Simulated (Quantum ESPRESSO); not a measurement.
# How far to go with the plane-wave cutoff: BN (P3m1, 4 atoms in the cell)

```xyz
4
Lattice="2.4915 0.0000 0.0000 -1.2457 2.1577 0.0000 0.0000 0.0000 6.6267" Properties=species:S:1:pos:R:3 pbc="T T T"
B      0.0000     1.4385     1.7067
B      1.2457     0.7192     4.9700
N      1.2457     0.7192     1.6567
N      0.0000     1.4385     4.9700
```

Method: PBE, SSSP 1.1.2 efficiency (PBE) pseudopotentials (plane waves; Quantum ESPRESSO).

Base settings: ecutwfc = 45 Ry; ecutrho = 360 Ry; occupations = smearing; smearing = fermi-dirac; degauss = 0.000734986 Ry; potentials = {B: b_pbe_v1.4.uspp.F.UPF, N: N.pbe-n-radius_5.UPF}; K_POINTS = automatic 4 4 2 0 0 0; conv_thr = 1e-10 Ry.

Moved along: ecutrho.

The second cell is the first with its lattice scaled by 0.98.

The mesh stays at the base's, so the ladder's end is converged at best in this setting alone.

Only quantities that move along the ladder and can be compared are tabulated.

The count of work is k-points × plane waves × bands × iterations; it is no time. 

The starting cell has typed, rounded lattice constants, without a prior relaxation at this level. Its lattice was rescaled by up to half a per cent. One atom was moved a little off its site on purpose. In the base run, with a pressure of about 6 GPa the cell is away from its equilibrium volume at this level. A gap is left out here, as mesh or smearing make it unsure.

```csv
ecutwfc,free energy less the last step's (meV/atom),energy of the compressed cell less the first (meV/atom),pressure (GPa),largest difference of a force vector from the last step's (eV/Å),count of work / last
15.5 Ry,3259.81,88.02,-107.06,0.284,0.044
18 Ry,1833.39,78.52,-67.98,0.203,0.054
20 Ry,1125.59,109.16,-45.08,0.118,0.064
22 Ry,727.57,67.06,-30.75,0.064,0.077
25 Ry,379.91,45.22,-16.86,0.039,0.088
27 Ry,237.37,47.75,-10.39,0.015,0.099
31 Ry,90.37,49.24,-2.05,0.002,0.13
36 Ry,24.30,46.98,3.73,0.001,0.16
40 Ry,11.63,47.49,5.68,0.001,0.19
45 Ry,9.78,47.37,6.11,0.001,0.25
50 Ry,8.64,47.40,5.95,0.001,0.27
54 Ry,6.90,47.37,5.86,0.001,0.28
61 Ry,3.65,47.43,5.90,0.000,0.39
68 Ry,1.54,47.50,6.04,0.000,0.46
79 Ry,0.40,47.55,6.21,0.000,0.59
90 Ry,0.30,47.55,6.22,0.000,0.76
108 Ry,0.00,47.55,6.21,0.000,1.0
```

Coarsest ecutwfc that holds the forces within 0.02 eV/Å of the last step, with all finer ones: 27 Ry, at 0.099 of the last step's count of work; the step before is off by 0.039 eV/Å.

Coarsest ecutwfc that holds the free energy within 1 meV/atom of the last step, with all finer ones: 79 Ry; the step before is off by 1.5 meV/atom.

Coarsest ecutwfc that holds the energy of the compressed cell less the first within 0.5 meV/atom of the last step, with all finer ones: 40 Ry, at 0.19 of the last step's count of work; the step before is off by 0.57 meV/atom.

The energy difference between the two cells stays within 1 meV/atom of the last step's from 36 Ry on, the total only from 79 Ry on: much of the error is common to both cells and cancels.

At the lowest cutoff the pressure lies 113 GPa under the last step's, the usual sign of Pulay stress in an incomplete plane-wave basis.
